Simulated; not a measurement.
The structure below was relaxed with PBEsol-D3(BJ)/PAW, no SOC, earlier PAW set.

```xyz
3
Lattice="2.9753 0.0000 0.0000 -1.4876 2.5767 0.0000 0.0000 0.0000 6.3761" Properties=species:S:1:pos:R:3 pbc="T T T"
Ta     0.0000     0.0000     0.0000
W      0.0000     1.7178     2.1719
W      1.4876     0.8589     4.2043
```

### Question
Find the space group and the Wyckoff positions.

### Answer
Space group P-3m1 (No. 164); a = 2.9753 Å, b = 2.9753 Å, c = 6.3761 Å, α = 90.00°, β = 90.00°, γ = 120.00°

| atom | site | symmetry | x | y | z |
|---|---|---|---|---|---|
| Ta | 1a | -3m. | 0.0000 | 0.0000 | 0.0000 |
| W | 2d | 3m. | 0.3333 | 0.6667 | 0.3406 |

### Question
Describe the coordination.

### Answer
The crystal has 3 atoms in its conventional cell. Cell: a = b = 2.9753 Å, c = 6.3761 Å, α = β = 90.00°, γ = 120.00°. Ta has 6 W at 2.769 Å and 6 Ta at 2.975 Å (cuboctahedral). W is coordinated by 3 W at 2.661 Å and 6 W at 2.975 Å and 3 Ta at 2.769 Å (cuboctahedral). (Neighbours: up to the widest gap in distance over summed covalent radii, below 1.35, at either atom.)

Stability against distortions was not tested. All final runs are without spin polarisation. The cell was made from TaS2 by this change: S → W; the result is a hypothetical phase, not in the database extracts checked. TaW2 changed shape or symmetry markedly on relaxing and may have left the parent's structure type.
